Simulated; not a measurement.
# wurtzite AlN (0 0 1) on wurtzite ZnO (0 0 1) (film strained to the substrate, faces as cut)

A periodic stack without vacuum, wurtzite AlN (0 0 1) on wurtzite ZnO (0 0 1) (film strained to the substrate, faces as cut): substrate slab Zn6O6, film Al6N6, surface cells [[-1, -1], [0, -1]] and [[0, 1], [-1, 0]], film strained by +4.8 and +4.8 %, faces Zn/O and Al/N as cut (like faces can put a slab off its formula).

The start was prepared with a machine-learned potential, and the result is one local minimum, with the in-plane cell held and forces under 0.04 eV/Å; the film can end far from its bulk form.

Level of theory: PBE (plane waves to 420 eV, PAW). Scalar-relativistic, without spin–orbit coupling; the runs are not spin-polarised; PBE gaps are too small against experiment. Its k-point mesh 8×8×1, Fermi–Dirac width 0.05 eV.

| Item | Value |
|---|---|
| interface area | 9.3 Å² |
| period | 30.95 Å |
| gaps between the outermost planes at the two interfaces | 0.43 and 0.61 Å |
| N–Zn contacts across the interfaces within 1.22 times the sum of covalent radii | 3, mean 1.99 Å |
| Al–O contacts across the interfaces within 1.22 times the sum of covalent radii | 3, mean 1.94 Å |
| two interfaces | unlike, so that offsets are their mean |

```xyz
24
Lattice="3.2793 0.0000 0.0479 1.6397 2.8401 0.0138 -0.4674 0.1218 30.9487" Properties=species:S:1:pos:R:3 pbc="T T T"
Zn     2.0533     0.9448     0.3505
Zn     3.6541     1.9008     3.0010
O      2.0222     0.9522     2.4487
O      3.6227     1.9085     5.0907
Zn     1.9752     0.9638     5.6014
Zn     3.5748     1.9206     8.2396
O      1.9429     0.9721     7.6936
O      3.5422     1.9297    10.3410
Zn     1.8949     0.9849    10.8343
Zn     3.4951     1.9432    13.4617
O      1.8623     0.9947    12.9764
O      3.4554     1.9576    15.9834
Al     1.8094     1.0128    16.3914
Al     3.4119     1.9687    18.8951
N      1.7812     1.0198    18.2720
N      3.3834     1.9757    20.7752
Al     1.7348     1.0312    21.3532
Al     3.3370     1.9869    23.8530
N      1.7062     1.0381    23.2340
N      3.3086     1.9937    25.7339
Al     1.6600     1.0491    26.3121
Al     3.2625     2.0046    28.8180
N      1.6318     1.0558    28.1937
N      3.2344     2.0111    30.7079
```
